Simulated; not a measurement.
Band offset of Si/Si0.5Ge0.5 (001) on Si by the potential line-up, from a (001) superlattice of 6 double layers of Si and 6 of Si0.5Ge0.5 (both in the zinc blende type), in-plane lattice that of Si; the cell holds Si72Ge24 (the alloy is one fixed pattern in a 16-atom cell, repeated, and so ordered). Offsets are the edge of Si0.5Ge0.5 less that of Si.

Levels used, each named beside its values: PBE (plane waves to 420 eV, PAW); HSE06 (plane waves to 420 eV, PAW). Geometries and values that name no level are of the first. Spin–orbit coupling is left out; PBE gaps are too small against experiment. Its k-point mesh 4×4×1, Fermi–Dirac width 0.01 eV. HSE06 ran on meshes of its own (5×5×4, 2×2×3); its edges and gaps are taken over the mesh and over extra points off it, mostly where PBE has its edges.

```csv
quantity (eV),Si,Si0.5Ge0.5
valence edge over the bulk's mean potential (HSE06),4.333,4.246
conduction edge over the same (HSE06),5.494,5.056
```

In the superlattice the mean electrostatic potential energy in Si0.5Ge0.5 lies +0.515 eV against that in Si (PBE).

Problem. Work out the offsets and the type of alignment.

Solution. Valence: 4.246 − (4.333) + (+0.515) = +0.428 eV. Conduction: 5.056 − (5.494) + (+0.515) = +0.077 eV. The junction is type II (staggered).
